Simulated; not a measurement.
A relaxation of the atoms of a (001) slab of Sr (cut from a parent of space group no. 225; 2 atoms in the cell) with the program.

Level of theory: PBE (plane waves, PAW).

The change in words: atoms moved at random; scf.convergence.dr2_threshold: default (1e-07 eV) → 0.001 eV; relax: default → atoms; relax.f_tol: default → 0.03 eV/Å. Reference geometry:
```xyz
2
Lattice="4.3670 0.0000 0.0000 -4.3670 4.3670 0.0000 0.0000 0.0000 15.0336" Properties=species:S:1:pos:R:3 pbc="T T T"
Sr     0.0000     0.0000     9.0336
Sr     2.1835     2.1835     6.0000
```

Reference input (self-consistent single point, DFT, PBE, plane waves, default PAW files): kpoints.mp_grid.grid = 7 7 1; hamiltonian.xc = pbe; hamiltonian.pseudopotentials = {kind: paw} (the program's default PAW files); scf.occupations.method = methfessel_paxton; scf.occupations.width = 0.05 eV. This run's input differs from it in these lines:

Input:
```diff
@@ -6,4 +6,4 @@
   atoms:
-    - { symbol: Sr, position: [0.00000000, 0.00000000, 0.60089400] }
-    - { symbol: Sr, position: [1.00000000, 0.50000000, 0.39910600] }
+    - { symbol: Sr, position: [0.01124200, 0.00536400, 0.60193900] }
+    - { symbol: Sr, position: [0.98875800, 0.49463600, 0.39806100] }
 kpoints:
@@ -15,2 +15,5 @@
   occupations: { method: methfessel_paxton, width: 0.05 eV }
+  convergence: { dr2_threshold: 1.0e-03 eV }
+relax:
+  f_tol: 0.03
 output:
```

Log, with long lists cut:

```
   [... SCF lines of the steps left out ...]
relax step   1: F+E_penalty+E_count = -7087.61129729 eV  Δ(F+E_penalty+E_count) = +0.000e0 eV  max|allowed force component| = 2.655e-1 eV/Å  Δτ_max = 0.0000 Å  (4 SCF iters, accepted)
relax step   2: F+E_penalty+E_count = -7087.63825064 eV  Δ(F+E_penalty+E_count) = -2.695e-2 eV  max|allowed force component| = 1.382e-1 eV/Å  Δτ_max = 0.0651 Å  (3 SCF iters, accepted)
relax step   3: F+E_penalty+E_count = -7087.64757616 eV  Δ(F+E_penalty+E_count) = -9.326e-3 eV  max|allowed force component| = 2.322e-2 eV/Å  Δτ_max = 0.0735 Å  (3 SCF iters, accepted)
solved again in the potential of the output density, not every published eigenvalue holds within its bar: 348 eigenvalues moved, the lowest at band 0 …
Stability not checked (fill_not_monotonic)
Free energy (F): -7087.647576 eV
Internal energy: -7087.647897 eV  (E = F + TS)
E sigma→0 (E₀):  -7087.647656 eV
Entropy (-TS):   0.000320 eV (0.160 meV/atom)
Fermi energy:    0.607929 eV
--- Forces (eV/Å), atoms counted from 1 ---
  atom   1  Sr     0.00330078     0.00301655     0.02321600
   [... lines left out ...]
--- Relaxed structure (3 steps of the walk, 3 accepted, 0 SCFs on fresh bases) ---
  F+E_penalty+E_count = -7087.64757616 eV   max|allowed force component| = 2.322e-2 eV/Å
  atoms:
    - { symbol: Sr, position: [-0.0008787580218311563, -0.0004196459811938192, 0.5930786202661303] }
    - { symbol: Sr, position: [1.0008787580218312, 0.5004196459811938, 0.4069213797338699] }
```

The run converged, but to an SCF threshold looser than the default, which leaves its forces and pressure less accurate.

Summary of the result:
| Property | Result |
|---|---|
| Free energy E − TS (on the zero of these files) | -7087.6476 eV |
| Gap on the 7 × 7 × 1 k-point mesh (no proof of a real gap: bands may cross between its points, and bulk Sr is a metal) | 0.20 eV |
| Pressure averaged over the cell with its vacuum | -0.26 GPa |
| Largest force (vector length) | 0.024 eV/Å |
| Relaxation steps | 3 |

The starting cell comes from a database of computed structures (which also holds hypothetical and non-ambient phases and stackings), without a prior relaxation at this level. The slab is cut from that crystal, and its faces start unrelaxed. Its lattice was rescaled in the plane by a random factor within 2.5 % of one. For this run, on top of that: atoms moved at random.
